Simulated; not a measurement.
Take ZnS in the zinc blende structure (space group F-43m, No. 216; a = 5.389 Å) as the base.

Computed with r2SCAN, PAW, 500 eV (without spin-orbit coupling).

Before the change:

| Property | Value |
|---|---|
| Band gap | 2.70 eV |
| Gap character | direct at Γ |

Perturbation: Te takes the place of S on all its sites; the structure is relaxed again.

Tabulated Pauling electronegativity and covalent radius: S 2.58, 1.05 Å; Te 2.10, 1.38 Å.

### Question
Estimate the effect on the band gap and gap character.

### Answer
The band gap shrinks by 0.91 eV (2.70 eV → 1.79 eV); the gap character remains direct at Γ.

Spin-orbit coupling, missing from the scalar runs, can matter with Te. Stability against distortions was not tested.
